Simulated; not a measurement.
Data:

```
CELL_PARAMETERS angstrom
      0.00000     2.88889     2.79071
      2.88889     0.00000     2.79071
      2.88889     2.88889     0.00000
ATOMIC_POSITIONS crystal
  Al 0.00000 0.00000 0.00000
  As 0.75000 0.75000 0.75000
```

The numbers are results of r2SCAN with spin-orbit coupling, rigid bands (plane waves, PAW), not measurements. Condition of this run: biaxial stress xx = yy = -2 GPa (compression positive) (the target of the relaxation). Geometry: cell and atoms relaxed with r2SCAN, then loaded as said.

### Question
Predict the electron conductivity mass (n e² τ/σ) at 300 K, by direction if it differs.

### Answer
0.27 (x), 0.27 (y), 0.90 (z) mₑ.

### Question
What conductivity effective mass do dilute holes have at 300 K?

### Answer
0.57 (x), 0.57 (y), 0.34 (z) mₑ.

### Question
And the band gap?

### Answer
1.56 eV at this level; semilocal functionals usually fall short of the measured gap.

Rigid bands, one relaxation time for all states, no polarons.
